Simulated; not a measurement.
Time series of an NVE run of Pt (fcc), cell Pt32, begun in the crystal structure, held near 4 GPa [in the run: it stayed crystalline; density 20.84 g/cm³, volume +3 % from the start crystal's]. Calculation: PBE (plane waves, PAW). Free energies are counted from the first row's. On the run's last frame a denser k-mesh moved the forces by 0.032 eV/Å rms, the static pressure by 0.37 GPa and the free energy by -2 meV/atom, which is about how far such values are converged.

| t (fs) | F − F0 (eV) | E_kin (eV) | P (GPa) |
|---|---|---|---|
| 0.0 | 0.000 | 1.042 | 4.26 |
| 196.0 | -0.232 | 1.274 | 3.91 |
| 392.0 | -0.239 | 1.282 | 3.86 |
| 588.0 | -0.159 | 1.201 | 3.95 |
| 784.0 | -0.037 | 1.080 | 4.15 |
| 980.0 | -0.058 | 1.101 | 4.19 |
| 1176.0 | -0.156 | 1.198 | 4.04 |
| 1372.0 | -0.082 | 1.125 | 4.12 |
| 1568.0 | -0.070 | 1.113 | 4.13 |
| 1764.0 | -0.259 | 1.301 | 3.84 |
| 1960.0 | -0.151 | 1.194 | 4.01 |
| 2156.0 | -0.038 | 1.081 | 4.19 |
| 2352.0 | -0.088 | 1.131 | 4.12 |
| 2548.0 | -0.274 | 1.317 | 3.83 |
| 2744.0 | -0.226 | 1.268 | 3.87 |
| 2940.0 | 0.055 | 0.987 | 4.35 |
| 3136.0 | 0.068 | 0.974 | 4.36 |
| 3332.0 | -0.210 | 1.252 | 3.96 |
| 3528.0 | -0.264 | 1.306 | 3.83 |
| 3724.0 | -0.274 | 1.317 | 3.82 |
| 3920.0 | -0.193 | 1.236 | 3.94 |
| 4116.0 | -0.107 | 1.149 | 4.12 |
| 4312.0 | -0.064 | 1.106 | 4.18 |
| 4508.0 | -0.076 | 1.118 | 4.14 |
| 4704.0 | -0.078 | 1.120 | 4.09 |
| 4900.0 | -0.139 | 1.181 | 3.99 |
| 5096.0 | -0.268 | 1.310 | 3.83 |
| 5292.0 | -0.252 | 1.295 | 3.88 |
| 5488.0 | -0.297 | 1.340 | 3.77 |
| 5684.0 | -0.259 | 1.301 | 3.83 |
| 5880.0 | -0.074 | 1.117 | 4.09 |
| 6076.0 | -0.014 | 1.057 | 4.19 |

Estimate the mean temperature and pressure of the run and judge its energy conservation.

With 3N − 3 = 93 degrees of freedom, T = 2⟨E_kin⟩/((3N − 3)k_B) = 293 K over all steps; mean pressure 4.04 ± 0.01 GPa; F + E_kin drifts by 0.00 meV/atom per ps, negligible against the kinetic energy.
